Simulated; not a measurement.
A user runs the unnamed code on Zr3Al (P6_3/mmc, 8 atoms in the cell) and asks whether the run is sound. The aim is a self-consistent single point with DFT, PBEsol, plane waves, default PAW files made with PBE.

The input file:

Unnamed-code input:
```yaml
# Zr3Al
crystal:
  lattice:
    - [6.354431, 0.000000, 0.000000]
    - [-3.177216, 5.503099, 0.000000]
    - [0.000000, 0.000000, 5.187861]
  atoms:
    - { symbol: Zr, position: [0.343900, 0.171950, 0.750000] }
    - { symbol: Zr, position: [0.656100, 0.828050, 0.250000] }
    - { symbol: Zr, position: [0.171950, 0.343900, 0.250000] }
    - { symbol: Zr, position: [0.828050, 0.656100, 0.750000] }
    - { symbol: Zr, position: [0.828050, 0.171950, 0.750000] }
    - { symbol: Zr, position: [0.171950, 0.828050, 0.250000] }
    - { symbol: Al, position: [0.666667, 0.333333, 0.250000] }
    - { symbol: Al, position: [0.333333, 0.666667, 0.750000] }
basis:
  ecutwfc: 40
kpoints:
  mp_grid: { grid: [6, 6, 7] }
hamiltonian:
  xc: pbesol
  pseudopotentials: { kind: paw }
scf:
  occupations: { method: gaussian, width: 0.1 }
output:
  forces: true
  eigenvalues: true
  stress: true
```

Output, abridged:

```
   [... lines left out ...]
Pseudopotential: Al, paw, valence charge 3
Crystal: 8 atoms, lattice volume = 181.415 Å³
Basis set: ecut = 40 eV, 95 PW (Γ), exchange–correlation on 30×30×24 points (8 copies of the dense FFT grid, shifted against one another)
Bands: 47, of which v1, the nominal top of the filled ones, is band 39 counted from 1 (38 counted from 0)
Symmetry: 24 space group operations
Space group: P63/mmc (ITA 194), of the structure as read, at distance tolerance 5.7e-5 Å
k-points: 28 of 252
PAW frozen core: Zr, regenerated for the run's functional, and the local potential with it
PAW frozen core: Al, regenerated for the run's functional, and the local potential with it
Initial density: superposition of atomic densities (neutral atoms: chi_scale 0, normalization atom), corrected by the library's trained network
Initial wavefunctions: pseudopotential atomic-orbital guess
Eigensolver: davidson
Functional: x = pbesol(κ = 0.804, μ = 0.12345679012345678), c = pbesol(β = 0.046)
SCF iter   1: F=—  HF=-25030.027431 eV  |F-HF|=—  |Δ(HF+E_count)|=         —  Δρ=5.41e-1  dr2=6.63e2  ethr=1.77e-3  ⟨swp⟩=1.0  Hψ=2918  notcnv=0
all-band conjugate gradients solve this SCF's bands
preconditioner: auto → Kerker (q_TF=auto, 2.370 Å⁻¹)
SCF iter   2: F=—  HF=-24792.688622 eV  |F-HF|=—  |Δ(HF+E_count)|=    2.37e2  Δρ=3.75e-1  dr2=3.30e2  ethr=1.77e-3  ⟨swp⟩=2.9  Hψ=2915  notcnv=0  defer=45
   [... lines left out ...]
SCF iter  11: F=—  HF=-24538.736687 eV  |F-HF|=—  |Δ(HF+E_count)|=   4.99e-6  Δρ=1.96e-5  dr2=2.33e-6  ethr=1.00e-8  ⟨swp⟩=2.0  Hψ=1687  notcnv=0  defer=47
SCF iter  12: F=-24538.736686 eV  HF=-24538.736686 eV  |F-HF|=4.75e-8  |Δ(HF+E_count)|=   7.64e-7  Δρ=3.02e-6  dr2=5.55e-8  ethr=1.28e-10  ⟨swp⟩=10.5  Hψ=5723  notcnv=0
the search or the solves at the SCF's close seem to have found levels that the self-consistency loop had missed (the run counts 2) …
SCF 1 converged in 12 iterations: F = -24538.736686 eV  dr2 = 5.55e-8
Free energy (F): -24538.736686 eV
Internal energy: -24538.710116 eV  (E = F + TS)
E sigma→0 (E₀):  -24538.723401 eV
Entropy (-TS):   -0.026570 eV (-3.321 meV/atom)
Fermi energy:    18.528283 eV
--- Forces (eV/Å), atoms counted from 1 ---
  atom   1  Zr    -2.58220560    -1.49083726     0.00000000
  atom   2  Zr     2.58220560     1.49083726     0.00000000
  atom   3  Zr     0.00000014    -2.98167428     0.00000000
  atom   4  Zr    -0.00000014     2.98167428     0.00000000
  atom   5  Zr     2.58220574    -1.49083702     0.00000000
  atom   6  Zr    -2.58220574     1.49083702     0.00000000
  atom   7  Al     0.00000000    -0.00000000     0.00000000
  atom   8  Al    -0.00000000     0.00000000     0.00000000
--- Stress (GPa, compression-positive) ---
    -1037.185913       0.000000       0.000000
        0.000000   -1037.185913       0.000000
        0.000000       0.000000   -1035.863239
  P = ⅓ Tr σ = -1036.7450 GPa (-10367.450 kbar)
  The stress holds no Pulay correction (an occupied level lies too near the plane-wave cutoff): it is that at fixed plane waves, as pw.x and ABINIT print it
```

Q: Is anything amiss in this input, and did it matter?

A: The run is not sound. The fault is this: a cutoff meant in Ry typed as a bare number, read as eV. A bare number is read in the key's own unit, and eV, Ry (13.6 eV) and Ha (27.2 eV) lie far apart, so the setting ends up far from the one that was meant. To fix it, convert the value to the unit that the key expects. The run converged in 12 iterations without an error; against the sound input the free energy rises by 160 eV/atom, the pressure goes from -9.26 to -1037 GPa and the largest force goes from 0.083 to 2.982 eV/Å.

An input that runs soundly differs in these lines (not the only fix; some lines may just follow from the change or write a value another way):
```diff
-  ecutwfc: 40
+  ecutwfc: 420.0
```

With that input, the run converged in 7 iterations: free energy E − TS (on the zero of these files) -25822.7288 eV; Fermi level (on the code's own zero) 11.70 eV; pressure -9.26 GPa; largest force (vector length) 0.083 eV/Å (DFT, PBEsol, plane waves, default PAW files made with PBE).

On the sound input: the starting cell comes from a database of computed structures (which also holds hypothetical and non-ambient phases and stackings), without a prior relaxation at this level. Its lattice was rescaled by a random factor within 2.5 % of one. With a pressure of about -9 GPa the cell is away from its equilibrium volume at this level. The unnamed code's pressure includes its estimate of the finite-basis (Pulay) stress.
